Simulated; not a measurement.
Band offsets of GaAs less GaP at a (10-10) junction, both in the wurtzite type (GaP and GaAs held in this type, which need not be the stable form) on the lattice of GaAs, plain interfaces, from a 4/4 superlattice relaxed at PBE. Every level ran on that geometry; hybrids on coarser meshes.

Methods: PBE (plane waves to 420 eV, PAW); r2SCAN (plane waves to 500 eV, PAW); HSE06 (plane waves to 420 eV, PAW); HSE06 with spin-orbit coupling (plane waves to 420 eV, PAW). Geometries and values that name no level are of the first. Values not marked SOC have no spin–orbit coupling; PBE gaps are too small against experiment. Its k-point mesh 8×5×1, Fermi–Dirac width 0.01 eV. HSE06 ran on meshes of its own (5×3×3, 4×3×1, 4×3×3); its edges and gaps are taken over the mesh and over extra points off it, mostly where PBE has its edges.

```
level      valence offset (eV)  conduction offset (eV)  alignment
---------  -------------------  ----------------------  ---------
PBE                      +0.21                       –          –
r2SCAN                   +0.20                   -0.34          –
HSE06+SOC                    …                       …          –
```

What belongs in the gaps?


- HSE06+SOC, valence offset (eV): +0.38
- HSE06+SOC, conduction offset (eV): -0.30

Against the last row, PBE's valence offset differs by -0.17 eV (PBE less that row).
